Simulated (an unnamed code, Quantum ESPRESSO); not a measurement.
An unnamed-code input for a self-consistent single point of MgF2 (P1, 6 atoms in the cell) (DFT, PBEsol, plane waves, PAW files made with PBE):

Unnamed-code input:
```yaml
crystal:
  lattice:
    - [4.615200, 0.000000, 0.000000]
    - [0.000000, 4.615200, 0.000000]
    - [0.000000, 0.000000, 3.047780]
  atoms:
    - { symbol: Mg, position: [0.487196, 0.474600, 0.529789] }
    - { symbol: Mg, position: [0.008033, -0.003509, -0.021241] }
    - { symbol: F, position: [0.693270, 0.696877, -0.005834] }
    - { symbol: F, position: [0.307722, 0.339591, 0.013136] }
    - { symbol: F, position: [0.795850, 0.207507, 0.489717] }
    - { symbol: F, position: [0.207929, 0.784934, 0.494433] }
kpoints:
  mp_grid: { grid: [4, 4, 6] }
hamiltonian:
  xc: pbesol
  pseudopotentials: { paw: { folder: ./paw }, kind: paw }
scf:
  occupations: { method: fermi_dirac, width: 0.02 eV }
output:
  forces: true
  eigenvalues: true
  stress: true
```

Write the same calculation as an input for Quantum ESPRESSO.

One input that does it (others would too):

```fortran
&control
    calculation = 'scf',
    prefix = 'pwscf',
    outdir = './out',
    pseudo_dir = './',
    tprnfor = .true.,
    tstress = .true.,
/
&system
    ibrav = 0,
    nat = 6,
    ntyp = 2,
    ecutwfc = 40,
    ecutrho = 320,
    occupations = 'smearing',
    smearing = 'fermi-dirac',
    degauss = 0.00147,
    input_dft = 'pbesol',
/
&electrons
    conv_thr = 1.0d-8,
    mixing_beta = 0.3,
/
ATOMIC_SPECIES
Mg    24.3050  Mg.pbe-n-kjpaw_psl.0.3.0.UPF
F     18.9984  f_pbe_v1.4.uspp.F.UPF
ATOMIC_POSITIONS bohr
Mg    4.249062380    4.139206819    3.051303581
Mg    0.070059520   -0.030603617   -0.122336891
F     6.046329355    6.077787675   -0.033600745
F     2.683786348    2.961730685    0.075656391
F     6.940977133    1.809764832    2.820510119
F     1.813445290    6.845773632    2.847671777
K_POINTS automatic
4 4 6  0 0 0
CELL_PARAMETERS angstrom
   4.615200000     0.000000000     0.000000000
   0.000000000     4.615200000     0.000000000
   0.000000000     0.000000000     3.047780000
```

Basis, cutoffs, solver keys and any potentials are the target program's own. This input uses DFT, PBEsol, plane waves, SSSP 1.1.2 efficiency (PBE) pseudopotentials.

The starting cell comes from a database of computed structures (which also holds hypothetical and non-ambient phases and stackings), without a prior relaxation at this level. Its atoms were displaced at random from the sites of space group no. 136.
